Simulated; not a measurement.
Cu$_{3}$SbSe$_{4}$ (space group I-42m, No. 121)

```yaml
crystal:
  lattice:
    - [-2.81359, 2.81359, 5.59185]
    - [2.81359, -2.81359, 5.59185]
    - [2.81359, 2.81359, -5.59185]
  atoms:
    - { symbol: Cu, position: [0.50000, 0.50000, 0.00000] }
    - { symbol: Sb, position: [0.00000, 0.00000, 0.00000] }
    - { symbol: Se, position: [0.59482, 0.59482, 0.46023] }
    - { symbol: Se, position: [0.40518, 0.86541, 0.00000] }
    - { symbol: Se, position: [0.13459, 0.13459, 0.53977] }
    - { symbol: Se, position: [0.86541, 0.40518, 0.00000] }
    - { symbol: Cu, position: [0.75000, 0.25000, 0.50000] }
    - { symbol: Cu, position: [0.25000, 0.75000, 0.50000] }
```

Calculations: PBEsol/PAW, without spin-orbit coupling. k-mesh 12×12×12 (Γ-centred); smearing 0.05 eV (Fermi–Dirac).

- Volume per atom: 22.13 Å³
- Density: 5.89 g/cm³
- Band gap: zero
- Total energy: -5984.058 eV/atom (σ→0; compares only within this code and set-up)

Stability against distortions was not tested. The final runs are not spin-polarised.
